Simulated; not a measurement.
# A computed series for PbF2: pressure series

Take PbF₂ in the fluorite structure (space group Fm-3m, No. 225) as the base.

```
PbF2
1.0
    0.00000     3.00038     3.00038
    3.00038     0.00000     3.00038
    3.00038     3.00038     0.00000
Pb F
1 2
Direct
  0.00000   0.00000   0.00000
  0.75000   0.75000   0.75000
  0.25000   0.25000   0.25000
```

Cell and atoms are relaxed at each pressure.

Level of theory: PBE, no spin-orbit coupling.

Notes on the quantities. enthalpy: H = E + PV relative to the base's energy.

```csv
change,lattice parameter a,enthalpy,band gap
base,6.001 Å,–,4.42 eV
pressure −2 GPa,6.066 Å,-0.23 eV/atom,4.41 eV
pressure −1 GPa,6.032 Å,-0.11 eV/atom,4.42 eV
pressure 0.3 GPa,5.992 Å,+0.03 eV/atom,4.42 eV
pressure 0.7 GPa,5.980 Å,+0.08 eV/atom,4.42 eV
pressure 1.5 GPa,5.958 Å,+0.17 eV/atom,4.42 eV
pressure 3 GPa,5.920 Å,+0.33 eV/atom,4.42 eV
pressure 5 GPa,5.873 Å,+0.54 eV/atom,4.41 eV
pressure 7.5 GPa,5.822 Å,+0.80 eV/atom,4.40 eV
pressure 10 GPa,5.776 Å,+1.06 eV/atom,4.39 eV
```

Spin-orbit coupling, missing from the scalar runs, can matter with Pb. Load acts through the strain it causes; cell and atoms are relaxed under it. Whether these cells are dynamically stable was not tested. Competing high-pressure phases were not computed.
